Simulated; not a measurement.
# A computed series for CsSnI3: response to strain

Base system: CsSnI₃ in the cubic perovskite structure (space group Pm-3m, No. 221; a = 6.031 Å). Axes: x, y, z lie along the cube axes.

Strains are applied to the cell and any free atomic positions relax; under biaxial strain the out-of-plane vector relaxes too.

Computed with LDA (plane waves to 420 eV, PAW, scalar-relativistic without spin-orbit coupling).

Notes on the quantities. pressure: mean of the normal stresses, compression positive.

```tsv
change	shortest interatomic distance	pressure
base	3.015 Å	0.0 GPa
biaxial strain −2.40 %, plane normal [001], relaxed out of plane	2.943 Å	1.1 GPa
biaxial strain −1.80 %, plane normal [001], relaxed out of plane	2.961 Å	0.8 GPa
biaxial strain −1.20 %, plane normal [001], relaxed out of plane	2.979 Å	0.5 GPa
biaxial strain −0.60 %, plane normal [001], relaxed out of plane	2.997 Å	0.2 GPa
```

Stability against distortions was not tested. All final runs are without spin polarisation. Many cubic perovskites are stable only at high temperature; tilts and polar distortions were not tested.

The program is a first-principles code.
